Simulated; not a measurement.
Band-edge transport in semiconductors and insulators: K3Sb (Fm-3m) under several functionals (unnamed code without spin-orbit coupling). The PBE cell:

K3Sb is modelled in the cubic space group Fm-3m (No. 225), Pearson symbol cF16. Lattice parameters: a = 8.554 Å, b = 8.554 Å, c = 8.554 Å, α = 90.00°, β = 90.00°, γ = 90.00°. K1 on 4b has 6 Sb at 4.277 Å (octahedral). K2 on 8c has 4 Sb at 3.704 Å (tetrahedral). Sb on 4a has 8 K at 3.704 Å and 6 K at 4.277 Å. (Neighbours: up to the widest gap in distance over summed covalent radii, below 1.35, at either atom; cation-cation and far metal-metal contacts left out.)
(The calculation used a cell of 4 atoms; values per cell refer to that cell.)

```
Functional  cell relaxed with  volume (Å³/atom)  band gap  electron conductivity mass  hole conductivity mass  Seebeck coefficient, n-type 1e19 cm⁻³
----------  -----------------  ----------------  --------  --------------------------  ----------------------  -------------------------------------
PBE                       PBE             39.12   0.68 eV                    0.124 mₑ                  5.1 mₑ                               -77 μV/K
PBEsol                 PBEsol             36.89   0.82 eV                    0.133 mₑ                  4.1 mₑ                               -82 μV/K
r2SCAN                 PBEsol             36.89       [?]                         [?]                     [?]                                    [?]
```

Q: Given the cheaper levels, estimate the r2SCAN row.

A: 
- r2SCAN, band gap: 1.43 eV
- r2SCAN, electron conductivity mass: 0.180 mₑ
- r2SCAN, hole conductivity mass: 4.3 mₑ
- r2SCAN, Seebeck coefficient, n-type 1e19 cm⁻³: -105 μV/K

For the band gap, PBE gives 0.68 eV and r2SCAN 1.43 eV: PBE lies 53 % below.

Masses are for dilute carriers at 300 K, harmonic means over directions unless an axis is named. Seebeck coefficients are for the stated density at 300 K, with one relaxation time for all states and whether or not that doping can be reached. Spin-orbit coupling is left out; without it the gap and masses of crystals with these elements can be far off.

Formula and space group known from diffraction (Crystallography Open Database), not checked to be the room-temperature form: K3Sb (Fm-3m).
